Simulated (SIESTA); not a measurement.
A working SIESTA input for Cd (P6_3/mmc, 2 atoms in the cell) (DFT, GGA PBE, numerical atomic orbitals DZP, PseudoDojo PBE standard norm-conserving potentials (rewritten from UPF to PSML)):

```
# files in the folder: Cd.psml (PseudoDojo PBE standard)
SystemName  Cd
SystemLabel cd

NumberOfAtoms                2
NumberOfSpecies              1
%block ChemicalSpeciesLabel
  1 48 Cd
%endblock ChemicalSpeciesLabel
LatticeConstant              2.954624 Ang
%block LatticeVectors
     1.000000000    0.000000000    0.000000000
    -0.500000000    0.866025254    0.000000000
     0.000000000    0.000000000    1.989518125
%endblock LatticeVectors
AtomicCoordinatesFormat      Ang
%block AtomicCoordinatesAndAtomicSpecies
    -0.000001477    1.705853520    1.469569500  1
     1.477313477    0.852925480    4.408708500  1
%endblock AtomicCoordinatesAndAtomicSpecies

XC.functional                GGA
XC.authors                   PBE
PAO.BasisSize                DZP
PAO.EnergyShift              0.005 Ry
MeshCutoff                   350 Ry
%block kgrid.MonkhorstPack
   13   0   0  0.0
    0  13   0  0.0
    0   0   6  0.0
%endblock kgrid.MonkhorstPack
OccupationFunction           FD
ElectronicTemperature        50.0 meV

MaxSCFIterations             150
SCF.Mixer.Method             Broyden
SCF.Mixer.Weight             0.1
SCF.Mixer.History            6
SCF.DM.Tolerance             1.0E-04
Diag.ParallelOverK           true
WriteForces                  true
```

The run converged in 9 iterations: free energy E − TS -9540.5791 eV; Fermi level (on the code's own zero) -2.36 eV; pressure 0.01 GPa. Each of these slips is then made, one at a time:

(1)
```diff
+NetCharge                    1.0
```

(2)
```diff
-MaxSCFIterations             150
+MaxSCFIterations             3
+SCF.MustConverge             false
```

(3)
```diff
-PAO.BasisSize                DZP
+PAO.BasisSize                SZ
```

### Question
How does each altered input end?

### Answer

(1) An unintended net charge. The run converged in 9 iterations without an error; against the sound input the pressure goes from 0.01 to -4.17 GPa. The full log also holds: “madelung: WARNING: Charged system, but not an atom or molecule.” and “madelung: WARNING: Energy correction terms can not be applied.”.

(2) An iteration limit that is too low, with the stop on failure switched off. The run ended unconverged after 3 iterations.

(3) A minimal basis. The run converged in 4 iterations without an error; against the sound input the pressure goes from 0.01 to 45.70 GPa.

The starting cell comes from a database of computed structures (which also holds hypothetical and non-ambient phases and stackings), without a prior relaxation at this level. Its lattice was rescaled by a random factor within 2.5 % of one. Values carry the incompleteness of an atom-centred basis.

Left out of this page: 3 runs of the series outside the window shown, repeating another row's setting, or not comparable; 1 run of the series stopped by limits of time or memory.
